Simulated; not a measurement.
Worked example: self-consistent single point of KF (Fm-3m, 2 atoms in the cell) in the unnamed code.

Method: PBEsol, PAW files made with PBE (plane waves; the unnamed code).

```yaml
crystal:
  lattice:
    - [0.00000, 2.65627, 2.65627]
    - [2.65627, 0.00000, 2.65627]
    - [2.65627, 2.65627, 0.00000]
  atoms:
    - { symbol: K, position: [0.00000, 0.00000, 0.00000] }
    - { symbol: F, position: [0.50000, 0.50000, 0.50000] }
```

Reference input (self-consistent single point, DFT, PBE, plane waves, PAW files): kpoints.mp_grid.grid = 6 6 6; hamiltonian.xc = pbe; hamiltonian.pseudopotentials = {kind: paw} (the program's default PAW files); scf.occupations.method = fixed. This run's input differs from it in these lines:

Unnamed-code input:
```diff
@@ -13,3 +13,3 @@
 hamiltonian:
-  xc: pbe
+  xc: pbesol
   pseudopotentials:
```

Output (repeated stretches shortened):

```
SCF iter   1: F=—  HF=-2322.461964 eV  |F-HF|=—  |Δ(HF+E_count)|=         —  Δρ=2.10e-1  dr2=1.42e1  ethr=3.10e-3  ⟨swp⟩=4.1  Hψ=1051  notcnv=0  defer=19
all-band conjugate gradients solve this SCF's bands
preconditioner: auto → none
SCF iter   2: F=—  HF=-2321.366750 eV  |F-HF|=—  |Δ(HF+E_count)|=    1.10e0  Δρ=1.78e-1  dr2=7.44e0  ethr=3.10e-3  ⟨swp⟩=3.9  Hψ=653  notcnv=0  defer=24
SCF iter   3: F=—  HF=-2319.114743 eV  |F-HF|=—  |Δ(HF+E_count)|=    2.25e0  Δρ=3.04e-2  dr2=2.69e-1  ethr=3.10e-3  ⟨swp⟩=2.9  Hψ=419  notcnv=0  defer=21
   [... lines left out ...]
SCF iter   6: F=—  HF=-2319.110325 eV  |F-HF|=—  |Δ(HF+E_count)|=   7.49e-4  Δρ=3.01e-4  dr2=3.43e-5  ethr=2.66e-6  ⟨swp⟩=2.3  Hψ=329  notcnv=0  defer=30
SCF iter   7: F=—  HF=-2319.110363 eV  |F-HF|=—  |Δ(HF+E_count)|=   3.76e-5  Δρ=2.90e-5  dr2=3.94e-7  ethr=2.15e-7  ⟨swp⟩=2.0  Hψ=338  notcnv=0  defer=23
SCF iter   8: F=—  HF=-2319.110363 eV  |F-HF|=—  |Δ(HF+E_count)|=   4.92e-7  Δρ=2.02e-5  dr2=1.86e-7  ethr=6.25e-10  ⟨swp⟩=6.0  Hψ=1076  notcnv=0
SCF iter   9: F=-2319.110363 eV  HF=-2319.110363 eV  |F-HF|=6.01e-9  |Δ(HF+E_count)|=   3.95e-8  Δρ=4.40e-6  dr2=7.32e-9  ethr=6.25e-10  ⟨swp⟩=4.6  Hψ=738  notcnv=0
SCF 1 converged in 9 iterations: F = -2319.110363 eV  dr2 = 7.32e-9
Free energy (F): -2319.110363 eV
Internal energy: -2319.110363 eV  (E = F + TS)
E sigma→0 (E₀):  -2319.110363 eV
Fermi energy:    1.468325 eV
--- Forces (eV/Å), atoms counted from 1 ---
  atom   1  K     -0.00000000    -0.00000000     0.00000000
  atom   2  F      0.00000000     0.00000000    -0.00000000
--- Stress (GPa, compression-positive) ---
       -0.114225       0.000000       0.000000
       -0.000000      -0.114225      -0.000000
        0.000000       0.000000      -0.114225
  P = ⅓ Tr σ = -0.1142 GPa (-1.142 kbar)
  The stress holds the Pulay correction. Without it, at fixed plane waves, as pw.x and ABINIT print it: P = -0.3080 GPa
```

The run converged in 9 iterations. Against the reference run the pressure goes from 2.03 to -0.11 GPa and the gap on the mesh goes from 6.276 to 6.135 eV.

The starting cell comes from a database of computed structures (which also holds hypothetical and non-ambient phases and stackings), without a prior relaxation at this level. Its lattice was rescaled by a random factor within 2.5 % of one. The unnamed code's pressure includes its estimate of the finite-basis (Pulay) stress.
